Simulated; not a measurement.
How the equilibrium lattice constant a (hexagonal axes) of BiTe (R-3m, No. 166, 2 atoms in the primitive rhombohedral cell; start mp-1227339; a measured phase of this formula has another space group) moves with the method

No measured value is used here.

| level (code) | value (Å) |
|---|---|
| LDA | 4.760 |
| PBE | 4.839 |
| PBEsol | 4.800 |
| PBE-D3(BJ) | 4.820 |
| r²SCAN | 4.816 |
| r²SCAN+rVV10 | 4.811 |

Density-functional levels without +SOC have no spin–orbit coupling. LDA, PBE, PBEsol, PBE-D3(BJ), r²SCAN, r²SCAN+rVV10: the relaxation could not lower the start's symmetry, so the cell can be a saddle point above a distorted one. Cutoffs differ between the levels. The program's density-functional and Hartree–Fock values are scalar-relativistic unless marked +SOC, with PAW data made under PBE.

A start named mp-… is a Materials Project structure, which need not be a measured phase.

The program is an electronic-structure code.
